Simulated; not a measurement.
# 3 layers of TiS2, started at antiparallel, no shift (TiS2 octahedral (1T); facing S atop S, which symmetry holds and which is mostly a maximum against sliding)

Level of theory: PBE+D3(BJ) (plane waves to 420 eV, PAW). Scalar-relativistic, without spin–orbit coupling; the runs are not spin-polarised. Its k-point mesh 15×15×1, Fermi–Dirac width 0.05 eV. A dipole correction is on.

* **gap between facing atomic planes**: 3.25, 3.25 Å
* **step of the vacuum level across the stack (top less bottom)**: 0.00 eV
* **work functions of the lower and upper faces**: 5.87 and 5.87 eV

```xyz
9
Lattice="3.3720 0.0000 0.0000 -1.6860 2.9202 0.0000 0.0000 0.0000 32.7800" Properties=species:S:1:pos:R:3 pbc="T T T"
S      1.6860     0.9734     8.8656
Ti     0.0000     0.0000    10.2997
S      0.0000     1.9468    11.7191
S      0.0000     1.9468    14.9669
Ti     0.0000     0.0000    16.3900
S      1.6860     0.9734    17.8131
S      1.6860     0.9734    21.0609
Ti     0.0000     0.0000    22.4803
S      0.0000     1.9468    23.9144
```
